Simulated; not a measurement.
Results of PBE (plane waves, PAW) for wurtzite ZnTe (metastable phase).

Numerical settings: plane-wave cutoff 520 eV, 12×12×6 k mesh (along the axes of the cell as run), Fermi–Dirac smearing 0.01 eV, scalar-relativistic PAW data made under PBE.

The volume scan:

```csv
V (Å³/atom),E − E_lowest (meV/atom)
28.342,6.69
28.933,1.57
29.523,0.00
30.114,1.59
30.704,6.00
```

### Question
What bulk modulus B0 and pressure derivative B′ does a third-order Birch–Murnaghan fit give?

### Answer
V0 = 29.511 Å³/atom, B0 = 42.9 GPa, B′ = 4.6 (fit to the energies at full precision).

Shape and atoms are relaxed at each volume.

Note: the volume lies 7 % above that of the published cell; the bulk modulus comes from volumes at which shape and atoms were relaxed.

Spin–orbit coupling is not included.

Static lattice: no zero-point or thermal effects.
